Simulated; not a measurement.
C: element substitutions

The parent structure is C in the diamond structure (space group Fd-3m, No. 227; a = 3.572 Å).

Each row replaces one element on all its sites; cell and atoms are relaxed.

The values are results of PBE/PAW, no spin-orbit coupling, earlier PAW set, not measurements.

Candidates:
(a) C → B
(b) C → Mo
(c) C → Ru

Before the change:

```
Item              Result
---------------  -------
Volume per atom  5.70 Å³
```

Q: Order them by volume per atom, lowest first.

A: (a) C → B (8.31 Å³), (c) C → Ru (20.29 Å³), (b) C → Mo (23.00 Å³)

No phonon test of stability was made. As relaxed here, B, Mo and Ru are hypothetical phases, not in the database extracts checked. The final runs are not spin-polarised.
